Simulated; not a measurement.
End structure of In on a Zn site (middle of the slab) in a 2x2 cell of the 1x1 (10-10) surface of wurtzite ZnO (cut with top plane O + Zn):

Host crystal: wurtzite ZnO, with a band gap (PBE, scalar-relativistic without spin-orbit coupling).

```xyz
64
Lattice="6.5590 0.0000 0.0000 0.0000 10.5876 0.0000 0.0000 0.0000 28.5000" Properties=species:S:1:pos:R:3 pbc="T T T"
O      1.6397     1.9980     9.5337
O      1.6397     7.2918     9.5337
O      4.9192     1.9980     9.5337
O      4.9192     7.2918     9.5337
Zn     1.6397     5.4592     9.8703
Zn     1.6397    10.7530     9.8703
Zn     4.9192     5.4592     9.8703
Zn     4.9192    10.7530     9.8703
O      0.0014     4.6176    10.5159
O      0.0003     9.9108    10.4944
O      3.2781     4.6176    10.5159
O      3.2792     9.9108    10.4944
Zn     0.0000     2.6193    10.3425
Zn     0.0000     7.9131    10.3425
Zn     3.2795     2.6193    10.3425
Zn     3.2795     7.9131    10.3425
O     -0.0607     1.9168    12.3428
O      0.0007     7.3033    12.3651
O      3.3402     1.9168    12.3428
O      3.2788     7.3033    12.3651
Zn    -0.0303     5.3268    12.4515
Zn    -0.0202    10.4761    12.4568
Zn     3.3098     5.3268    12.4515
Zn     3.2997    10.4761    12.4568
O      1.6397     4.6998    13.3874
O      1.6397     9.9341    13.3989
O      4.9192     4.6131    13.3786
O      4.9192     9.8884    13.4076
In     1.6397     2.5854    13.3540
Zn     1.6397     7.8968    13.3213
Zn     4.9192     2.6101    13.3515
Zn     4.9192     7.8793    13.3304
O      1.6397     1.9285    15.3609
O      1.6397     7.2806    15.2452
O      4.9192     1.9652    15.2581
O      4.9192     7.2431    15.2406
Zn     1.6397     5.2850    15.3705
Zn     1.6397    10.4709    15.3624
Zn     4.9192     5.2366    15.3185
Zn     4.9192    10.5346    15.3282
O     -0.0006     4.6130    16.2512
O     -0.0135     9.9022    16.2686
O      3.2801     4.6130    16.2512
O      3.2930     9.9022    16.2686
Zn    -0.0349     2.6260    16.2362
Zn    -0.0125     7.9127    16.1567
Zn     3.3144     2.6260    16.2362
Zn     3.2920     7.9127    16.1567
O     -0.0082     1.9599    18.1646
O     -0.0014     7.2525    18.1049
O      3.2877     1.9599    18.1646
O      3.2809     7.2525    18.1049
Zn    -0.0025     5.2594    18.2639
Zn    -0.0046    10.5449    18.2775
Zn     3.2820     5.2594    18.2639
Zn     3.2841    10.5449    18.2775
O      1.6397     4.6369    19.0678
O      1.6397     9.9192    19.0722
O      4.9192     4.6458    19.0856
O      4.9192     9.9174    19.0906
Zn     1.6397     2.7972    18.7696
Zn     1.6397     8.0894    18.7220
Zn     4.9192     2.8047    18.8052
Zn     4.9192     8.0893    18.7321
```

Set-up: 64 atoms, 9.4 Å thick at the start (thin: gaps and levels are the slab's own); mesh 3x2x1; 0.01 eV smearing; dipole correction on; 12 atoms held, the rest relaxed; symmetry of the start imposed; spin-polarised, no spin-orbit, no U. The slab shows no gap over 0.04 eV on its mesh. The starting moment vanished.

Problem. What formation energy against tetragonal indium, hcp Zn does PBE give?

Solution. 0.68 eV

Problem. What change of the step from the bottom to the top vacuum level, against the clean slab does PBE give?

Solution. 0.061 eV
